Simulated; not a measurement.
Step 1 of the relaxation of In vacancy + 2 H in bixbyite In2O3, charge 0: positions (Å) and forces (eV/Å). Method: PBE, PAW (plane waves to 420 eV). 2×2×2 Γ-centred k-points, spin-polarised from a moment of 1 μB. The relaxation began from the geometry relaxed at the charge before, with small random moves. Other starts of this defect can end lower.

```
81
Lattice="10.2897 0.0000 0.0000 0.0000 10.2897 0.0000 0.0000 0.0000 10.2897" Properties=species:S:1:pos:R:3:forces:R:3 pbc="T T T"
In     0.0028     2.5690     9.9209   -0.0822   -0.0978    0.1856
In     0.0034     7.7151     0.3835   -0.1575   -0.0630   -0.1159
In     0.0042     7.7171     5.4911   -0.2067    0.0737    0.2868
In     0.3485    -0.0263     7.7411   -0.4296   -0.2168   -0.0572
In     0.3537     5.0734     2.6781   -0.2386    0.5889   -0.9195
In     2.6167     0.2998     5.1360    0.1697   -0.0113   -0.0481
In     2.5348     2.5662     2.6197    0.2502   -0.1973   -0.3276
In     2.6509     2.5953     7.7373   -0.3895   -0.1105    0.1634
In     2.5730     4.7801     0.0414   -0.0105    0.1644   -0.0997
In     2.5554     5.4698     5.1032    0.5800    0.2499    0.4403
In     2.5580     7.7144     2.5656    0.1802   -0.0465   -0.0399
In     2.5741     7.7130     7.7190    0.2085   -0.0586    0.0877
In     2.5572     9.9383     0.0094    0.1446    0.0200   -0.0444
In     4.8031    -0.0023     2.5644    0.0196   -0.0001   -0.0575
In     4.8025     5.1437     7.7285    0.0445    0.2399    0.0033
In     5.1466     2.5662     0.3839    0.0874   -0.0143    0.0321
In     5.1498     2.5703     5.4879    0.0092   -0.0739    0.0583
In     5.1448     7.7096     4.7798    0.0064    0.0616    0.1825
In     5.1405     7.7173     9.9500    0.1047   -0.0369   -0.0323
In     5.4832    -0.0049     7.7276    0.1018   -0.0852    0.0813
In     5.4867     5.1395     2.5587    0.0899    0.0117   -0.0754
In     7.7126     0.3578     0.0410    0.0303   -0.1244   -0.0977
In     7.7856     2.5667     2.6569   -0.4549    0.2318   -0.5866
In     7.6910     2.5748     7.7541   -0.2049   -0.3445   -0.1049
In     7.6726     4.8438     5.1381   -0.0166    0.0301   -0.0803
In     7.7296     5.4815     0.0155   -0.0581    0.1225   -0.1596
In     7.7290     7.7169     2.5738   -0.0635    0.0622   -0.1448
In     7.7123     7.7220     7.7203   -0.0349   -0.0218    0.0880
In     7.6989     9.9713     5.1393   -0.2641   -0.7046    0.2957
In     9.9628     0.0444     2.6799   -0.0449   -0.2228   -0.5790
In    10.0035     5.1690     7.7375   -0.4096    0.2712    0.0206
O      1.1827     1.5852     6.3432   -0.7134    0.6335   -1.1931
O      1.1044     3.5581     1.1993    0.1099   -0.1912   -0.0610
O      1.1379     6.7689     3.9554    0.0268   -0.1666   -0.0929
O      1.1326     8.6803     9.0946    0.0314    0.0161   -0.0154
O      1.3519     1.0218     3.5404   -0.2875   -0.1620    0.0279
O      1.2140     4.0033     8.6880    0.2616   -0.1726    0.0612
O      1.2255     6.2869     6.7379    0.0072   -0.0199   -0.1502
O      1.1978     9.1493     1.5805   -0.0445    0.1192    0.2480
O      1.5889     1.1878     9.0945    0.0870    0.1890   -0.0086
O      1.6706     3.9944     3.9172    0.1752   -0.1482    0.4477
O      1.5822     6.3297     1.1542   -0.0189    0.1170    0.1359
O      1.5832     9.0964     6.3047    0.0129   -0.0097   -0.0062
O      3.5351     1.2064     1.1267   -0.0030    0.0737    0.1005
O      3.5759     3.9280     6.2967   -0.0404    0.1456   -0.1726
O      3.5576     6.3486     9.1652   -0.1075   -0.0862    0.0138
O      3.5730     9.0467     4.0122   -0.0843    0.0344   -0.0461
O      3.9132     1.1249     6.7446    0.1182   -0.0177   -0.0033
O      3.9356     3.9863     1.5979   -0.0391   -0.0047    0.0134
O      3.9560     6.2938     3.5312   -0.2562   -0.0840    0.0745
O      3.9358     9.1464     8.7076   -0.1006    0.0268   -0.0390
O      4.0521     1.5617     3.9456   -0.0648    0.0486   -0.0409
O      4.0251     3.5606     9.1014    0.0453    0.0276    0.0288
O      4.0155     6.7301     6.3540   -0.1171   -0.1062   -0.0867
O      4.0048     8.7017     1.2084   -0.0578    0.0010    0.0342
O      6.2628     1.5846     9.0971    0.0258    0.0328   -0.0296
O      6.2321     3.5710     3.9415    0.2817    0.0295   -0.0281
O      6.2800     6.7295     1.2024    0.0640    0.0009    0.0702
O      6.2773     8.7060     6.3533   -0.0319    0.0015   -0.0919
O      6.3564     1.1481     1.5944   -0.0283    0.0393    0.1094
O      6.3823     4.0158     6.7419   -0.0297   -0.0353   -0.0036
O      6.3565     6.2859     8.7031   -0.0053   -0.0792   -0.0095
O      6.3413     9.1286     3.5339    0.0506    0.1071    0.0876
O      6.7139     1.2041     6.3049    0.0136    0.2454    0.0519
O      6.7507     3.9343     1.1344    0.0508   -0.1391    0.1436
O      6.7128     6.3823     4.0019    0.1312   -0.1644    0.0444
O      6.7367     9.0798     9.1584   -0.0125    0.1055    0.0790
O      8.5747     1.0997     3.9403    0.3774    0.4024   -0.0039
O      8.7045     3.9482     9.0901    0.0958    0.0196    0.0554
O      8.6986     6.3309     6.3104    0.1554   -0.1044   -0.0543
O      8.7033     9.0984     1.1548    0.1124   -0.1448    0.1186
O      9.0683     1.1280     8.6887    0.0829    0.0964    0.0419
O      8.9940     4.1196     3.5476   -0.3574   -0.0299    0.3313
O      9.0955     6.2766     1.5849    0.0431   -0.1312    0.2395
O      9.0640     9.1436     6.7372    0.2354    0.1147   -0.0096
O      9.1706     1.5863     1.2150    0.0910    0.1324   -0.0578
O      9.1744     3.5243     6.3511   -0.4629    0.4454    0.6379
O      9.1536     6.7483     9.0866    0.1166   -0.0928    0.1012
O      9.1528     8.6651     3.9541    0.0354    0.1084   -0.0271
H      0.7284     1.9931     5.5340    0.6619   -0.5457    1.2380
H     -0.7603     3.1782     5.5294    0.4018   -0.3757   -0.6598
```

The cell's energy here lies 0.27 eV above the relaxed end, reached after 10 steps.
